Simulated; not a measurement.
Base system: Mg2OsH6 (space group Fm-3m, No. 225; a = 6.6798 Å; a cell from a computed database, its experimental status unchecked). Axes: x, y, z lie along the cube axes.

Computed with Kohn–Sham DFT with the PBE functional, run with PAW and 420 eV plane waves, spin-orbit coupling left out, earlier PAW set.

Now apply this change: tensor shear ε_xy = −0.62 % (engineering shear γ = -0.0124); the atoms relax in the strained cell.

### Question
Predict the stress tensor and what it implies for the stiffness.

### Answer
Stress of the strained cell less that of the base (GPa, compression positive):
```
   0.01    0.66    0.00
   0.66    0.01    0.00
   0.00    0.00    0.00
```

Then −Δσ/γ with γ = 2ε = -0.0124 gives relaxed-ion elastic constants: C66 ≈ 53 GPa.

Whether these cells are dynamically stable was not tested.
